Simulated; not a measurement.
## Worked sum: formation energy of the neutral P_Si in SiO2 (rutile, P4₂/mnm)

Consider the formation energy of the neutral P_Si in SiO2 (rutile, P4₂/mnm). Reaction: P (black phosphorus) + 24 SiO2 (rutile) → cell A + Si (diamond).

A: a supercell of 72 sites of SiO2 (rutile, P4₂/mnm) with P on a Si site (6 O at 1.83–1.87 Å); an odd number of electrons; spin state with PBE: net moment 1.0 μB a cell.

Method: PAW, neutral cells at 0 K with nuclei at rest, on structures from PBE+D3(BJ). The program runs with its default PAW set. Other levels take these structures. The lattices are those relaxed with PBE+D3(BJ), so at other levels the solids can be strained, which adds to the spread. Larger cells are relaxed from a start prepared with the learned potential CHGNet, on a coarser mesh till forces fall under 0.03 eV/Å, which some starts already meet. A dispersion term (D3(BJ), or D4 for r2SCAN) was computed beside these levels and is taken off wherever the name lacks it. Spin states are those reached from the starting moments, not proven ground states. Mesh and cell size may move defect energies by 0.1 eV or more. The value holds for the reservoirs listed; other chemical potentials shift it. Cell A has symmetry Cmmm within 0.02 Å and got no random move, so less symmetric positions, which may lie lower, weren't tried.

Total energies of the cells in eV, at zero smearing width. They compare only within one column; the weights balance every element.

| cell | atoms | weight | r2SCAN | LDA |
|---|---|---|---|---|
| A: SiO2:P_Si | 72 | +1 | -42825.60103 | -41456.06417 |
| Si (diamond) | 2 | +1/2 | -1278.13086 | -1217.29451 |
| P (black phosphorus) | 4 | −1/4 | -3036.47913 | -2903.83067 |
| SiO2 (rutile) | 72 | −1 | -42711.92653 | -41344.56156 |

r2SCAN: (-42825.60103) + 1/2 × (-1278.13086) − 1/4 × (-3036.47913) − (-42711.92653) = 6.380 eV.

LDA: (-41456.06417) + 1/2 × (-1217.29451) − 1/4 × (-2903.83067) − (-41344.56156) = 5.808 eV.
